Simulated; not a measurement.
**GaAs under a change: tensor shear ε_xy = +0.86 %**

Start from GaAs in the zinc blende structure (space group F-43m, No. 216; a = 5.659 Å). Axes: x, y, z lie along the cube axes.

One thing is altered: a pure shear with ε_xy = ε_yx = 0.0086, atoms relaxed at fixed cell.

The values are results of PBEsol, without spin-orbit coupling, not measurements. Γ-centred 10×10×10 mesh, Fermi–Dirac width 0.05 eV.

| quantity | base | changed | shift |
|---|---|---|---|
| volume per atom | 22.65 Å³ | 22.65 Å³ | 0.00 Å³ |
| space group | F-43m (No. 216) | Imm2 (No. 44) | – |
| shortest interatomic distance | 2.450 Å | 2.444 Å | -0.006 Å |
| energy relative to the base (free energy F) | 0 meV/atom | +1.2 meV/atom | +1.2 meV/atom |
| pressure (mean of the normal stresses, compression positive) | 0.00 GPa | 0.01 GPa | +0.01 GPa |
| band gap (an upper bound: an edge found on the path is not a true extremum; the changed cell) | 0.42 eV | 0.35 eV | -0.07 eV |
| stress (xx, yy, zz, yz, xz, xy; compression positive) | – | (0.02, 0.02, 0.00, 0.00, 0.00, -0.95) GPa | – |

Final structure:

```
GaAs
1.0
    0.02433     2.82948     2.82948
    2.82948     0.02433     2.82948
    2.85381     2.85381     0.00000
Ga As
1 1
Direct
  0.00120   0.00120   0.99880
  0.24880   0.24880   0.25120
```

The cells carry an imposed strain or load. Stability against distortions was not tested.
